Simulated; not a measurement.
# Parameter sweep on a (100) slab of AlP (cut from a parent of space group no. 216; 8 atoms in the cell)

```yaml
crystal:
  lattice:
    - [3.86997, 0.00000, 0.00000]
    - [-3.86997, 3.86997, 0.00000]
    - [0.00000, 0.00000, 23.57770]
  atoms:
    - { symbol: Al, position: [0.99180, 0.99788, 0.47165] }
    - { symbol: Al, position: [0.00256, 0.50044, 0.35559] }
    - { symbol: Al, position: [0.00842, 0.00393, 0.70204] }
    - { symbol: Al, position: [0.00896, 0.50149, 0.58510] }
    - { symbol: P, position: [0.50632, 0.50617, 0.29908] }
    - { symbol: P, position: [0.51031, 0.00513, 0.41351] }
    - { symbol: P, position: [0.48167, 0.48785, 0.52819] }
    - { symbol: P, position: [0.48996, 0.99712, 0.64484] }
```

Base run A: PBE, harder PAW files (source: dft) run with an electronic-structure code, self-consistent single point.

Its settings: basis.ecutwfc = 66.1 Ry; kpoints.mp_grid.grid = 8 6 1; hamiltonian.xc = pbe; hamiltonian.pseudopotentials = {kind: paw, source: dft}; scf.occupations.method = cold; scf.occupations.width = 0.0037 Ry.

The starting cell comes from a database of computed structures (which also holds hypothetical and non-ambient phases and stackings), without a prior relaxation at this level. The slab is cut from that crystal, and its faces are unrelaxed. Its atoms were displaced at random. Spin polarisation is off, though cut faces can carry moments; the slab shows no gap. The two faces of this cut differ, and no dipole correction was used.

ΔF is the free energy per atom less that of run A. 

```
run  kpoints.mp_grid.grid, scf.occupations.width  ΔF (meV/atom)  largest force (eV/Å)  TS (meV/atom)  k-points
---  -------------------------------------------  -------------  --------------------  -------------  --------
A                               8 6 1, 0.0037 Ry           0.00                 0.869            0.1        26
B                               6 4 1, 0.0022 Ry           1.93                 0.875            0.2        14
C                               6 4 1, 0.0073 Ry           1.37                 0.876            0.7        14
D                                6 4 1, 0.022 Ry            3.0                 0.865           -2.4        14
E                               7 5 1, 0.0022 Ry           0.46                 0.861            0.2        18
F                               7 5 1, 0.0073 Ry           0.62                 0.873           -0.5        18
G                                7 5 1, 0.022 Ry            2.3                 0.868           -3.0        18
H                               8 6 1, 0.0022 Ry           0.00                 0.870           -0.1        26
I                               8 6 1, 0.0073 Ry          -0.05                 0.877           -0.3        26
J                                8 6 1, 0.022 Ry            2.3                 0.865           -3.0        26
K                              10 7 1, 0.0022 Ry           0.34                 0.870           -0.1        36
L                              10 7 1, 0.0073 Ry           0.64                 0.875           -0.7        36
M                               10 7 1, 0.022 Ry            2.5                 0.866           -2.9        36
```

Run D against A: The free energy rises by 3.0 meV/atom and the largest force hardly changes (0.869 to 0.865 eV/Å).

Run M against A: The free energy rises by 2.5 meV/atom and the largest force moves little (0.869 to 0.866 eV/Å).

Keys are those of the program.
